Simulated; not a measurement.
TMG on Si(100)-2x1:H with two OH

Model: Si(100) 2x1 dimer surface, one row of 4 dimers, 5 layers, bottom layer H-capped and fixed, every top atom capped by H; cell 7.7 x 15.3 Å; two neighbouring H replaced by OH; about 5 Å thick over the host's atoms, 24 atoms held; the lower dihydride is canted and the layers over it are shifted sideways by a few tenths of an Å, alike in all states. The numbers are results of PBE-D3(BJ) (plane waves to 420 eV, PAW), not measurements. k mesh 2 x 1 x 1. The slab states were run without spin polarisation. A thicker slab, a larger cell or a denser mesh can move such energies by a tenth of an eV or more. Electronic energies at 0 K: ends relaxed, saddle points by climbing-image NEB or a search from the band's top, no zero-point energy. The program's default check of the saddle order raised no doubt, which doesn't prove first order. The ends were relaxed from one prepared geometry each.

1. The surface fragment of TMG exchanges a second ligand with a neighbouring O-H group, starting from the surface left by an earlier step (TMG exchanges a ligand with a surface O-H group and alkane forms), after CH4 has left: barrier 0.99 eV forward and 1.21 eV back, reaction energy -0.22 eV. Moving CH4 into the gas changes the energy by +0.18 eV.
2. H2O attacks the fragment of TMG (once exchanged) and alkane forms, starting from the surface left by an earlier step (TMG exchanges a ligand with a surface O-H group and alkane forms), after CH4 has left: the path is no single step: it dips on the way, to -0.01 eV against the start (images of the band, not relaxed states; only the highest image climbs, so other tops are lower bounds), and its highest point lies 1.11 eV over the start, 1.12 eV over the lowest state before it and 1.53 eV over the lowest state after it; reaction energy between the relaxed ends -0.42 eV. The reagent first adsorbs with -0.43 eV. Moving CH4 into the gas changes the energy by +0.18 eV.
3. H2O attacks the fragment of TMG (twice exchanged) and alkane forms, starting from the surface left by an earlier step (the surface fragment of TMG exchanges a second ligand with a neighbouring O-H group), after CH4 has left: barrier 1.30 eV forward and 1.23 eV back, reaction energy +0.07 eV. The reagent first adsorbs with -0.68 eV. Moving CH4 into the gas changes the energy by +0.19 eV.

A negative sign marks an exothermic change. Adsorption energies are against the free molecule and the surface state that the step starts from.

Here TMG is trimethylgallium.
